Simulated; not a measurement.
**Smallest direct gap on the k points sampled of Pb₂SeS (R-3m, No. 166, 4 atoms in the cell; start mp-1219926) at several levels of theory**

No measured value is used here.

```
level (code)                                 value (eV)
-------------------------------------------  ----------
dielectric-dependent PBEsol hybrid        0.34
HSE06                                     0.69
PBE0                                      1.23
```

Computed values are for a static lattice. Levels without +SOC have no spin–orbit coupling; where heavier elements are present it shifts gaps, mostly down, and can invert bands.  The dielectric-dependent PBEsol hybrid took an exact-exchange fraction of 0.045 (1/ε∞ as computed). Values are at the PBEsol cell. The program's density-functional and Hartree–Fock values are scalar-relativistic unless marked +SOC, with PAW data made under PBE.

A start named mp-… is a Materials Project structure, which need not be a measured phase.

The program is a quantum-chemistry and plane-wave code.
